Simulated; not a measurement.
NbN under a change: isotropic strain −3.01 %

The parent structure is NbN in the rock salt structure (space group Fm-3m, No. 225; a = 4.422 Å; relaxed with 0.1 eV smearing).

The change: an isotropic linear strain of −3.01 %, atoms relaxed at fixed cell.

All numbers come from an electronic-structure code, PBE, PAW, cutoff 420 eV, no spin-orbit coupling. Γ-centred 22×22×22 mesh, Fermi–Dirac width 0.1 eV.

The volume per atom decreases by 0.95 Å³, from 10.81 Å³ to 9.86 Å³ and the space group is still Fm-3m (No. 225). The shortest interatomic distance shrinks by 0.067 Å, from 2.211 Å to 2.144 Å and the energy goes up by 94 meV/atom. The pressure goes from zero to 34.4 GPa and the band gap remains zero.

Final structure:

```
CELL_PARAMETERS angstrom
      0.00000     2.14448     2.14448
      2.14448     0.00000     2.14448
      2.14448     2.14448     0.00000
ATOMIC_POSITIONS crystal
  N  0.00000 0.00000 0.00000
  Nb 0.50000 0.50000 0.50000
```

Cost of the whole job for the changed cell (relaxation, final SCF and bands): around 14 core-seconds (rough).

Each relaxation kept the symmetry of its starting cell; stability was not tested.
